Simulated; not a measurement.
# Quick settings and what they miss: CdGeO₃ (R-3, 10 atoms in the cell)

Self-consistent single point.

```
CdGeO3
1.0
    2.55747     1.47656     5.00783
   -2.55747     1.47656     5.00783
    0.00000    -2.95311     5.00783
Cd Ge O
2 2 6
Direct
  0.63257   0.63257   0.63257
  0.36743   0.36743   0.36743
  0.84046   0.84046   0.84046
  0.15954   0.15954   0.15954
  0.03495   0.43968   0.81225
  0.96505   0.56032   0.18775
  0.81225   0.03495   0.43968
  0.18775   0.96505   0.56032
  0.43968   0.81225   0.03495
  0.56032   0.18775   0.96505
```

Method of the run: PBEsol, PAW files made with PBE (plane waves).

Base settings: basis.ecutwfc = 420 eV; kpoints.mp_grid.grid = 7 7 7; hamiltonian.xc = pbesol; hamiltonian.pseudopotentials = {kind: paw} (the program's default PAW files); scf.occupations.method = fixed.

Tight run (finer mesh or higher cutoff; not a proven limit): basis.ecutwfc: 420 eV → 590 eV; kpoints.mp_grid.grid: 7 7 7 → 10 10 10; scf.convergence.dr2_threshold: default (1e-07 eV) → 1e-09 eV. It gave top of the valence band (on the code's own zero) 9.74 eV; gap on the k-point mesh 1.62 eV; pressure 0.62 GPa; largest force (vector length) 0.241 eV/Å.

Quick runs, as changes from the base:
- A: the base itself
- B: basis.ecutwfc: 420 eV → 250 eV; kpoints.mp_grid.grid: 7 7 7 → 6 6 6; scf.occupations.method: fixed → methfessel_paxton; scf.occupations.width: default → 0.136 eV
- C: basis.ecutwfc: 420 eV → 250 eV; kpoints.mp_grid.grid: 7 7 7 → 3 3 3; hamiltonian.xc: pbesol → lda; scf.occupations.method: fixed → cold; scf.occupations.width: default → 0.5 eV; scf.convergence.dr2_threshold: default (1e-07 eV) → 0.0001 eV; width narrowed by the program to 0.1950 eV [LDA (PW92)]
- D: basis.ecutwfc: 420 eV → 210 eV; kpoints.mp_grid.grid: 7 7 7 → 2 2 2; scf.occupations.method: fixed → gaussian; kpoints.mp_grid.shift: default → 0.5 0.5 0.5; scf.occupations.width: default → 0.136 eV
- E: basis.ecutwfc: 420 eV → 210 eV; kpoints.mp_grid.grid: 7 7 7 → 8 8 8; scf.occupations.method: fixed → cold; scf.occupations.width: default → 0.272 eV; width narrowed by the program to 0.1530 eV
- F: kpoints.mp_grid.grid: 7 7 7 → 4 4 4; scf.occupations.method: fixed → methfessel_paxton; scf.occupations.width: default → 0.136 eV; scf.convergence.dr2_threshold: default (1e-07 eV) → 0.001 eV

Dashes: energy of C, another energy zero.

Gaps are read on each run's own mesh, which may miss the band edges.

† marks runs with another functional, U, potentials or spin treatment: their distance from the tight run is not a convergence error alone.

The count of work is k-points × plane waves × bands × iterations; it is no time. 

Pressures in the table are the program's without its Pulay estimate, at a fixed set of plane waves; the tight run's value above holds the estimate.

The starting cell comes from a database of computed structures (which also holds hypothetical and non-ambient phases and stackings), without a prior relaxation at this level. Its lattice was rescaled by a random factor within 2.5 % of one.

```
run  energy less tight (meV/atom)  pressure less tight (GPa)  largest miss in a force vector (eV/Å)  gap on the mesh less tight (eV)  count of work / tight
---  ----------------------------  -------------------------  -------------------------------------  -------------------------------  ---------------------
A                             3.0                      -0.42                                  0.002                            0.013                   0.19
B                          1194.6                     -86.05                                  1.082                           -0.147                  0.053
C†                              –                     -93.77                                  1.016                           -0.103                  0.011
D                          4381.4                    -251.24                                  2.092                            0.921                 0.0019
E                          4389.2                    -251.39                                  2.181                           -0.572                   0.11
F                             3.2                      -0.42                                  0.003                            0.044                  0.027
```

Among the runs at the tight run's level, the energy misses run from 3.0 to 4389.2 meV/atom.

Keys are those of the program.
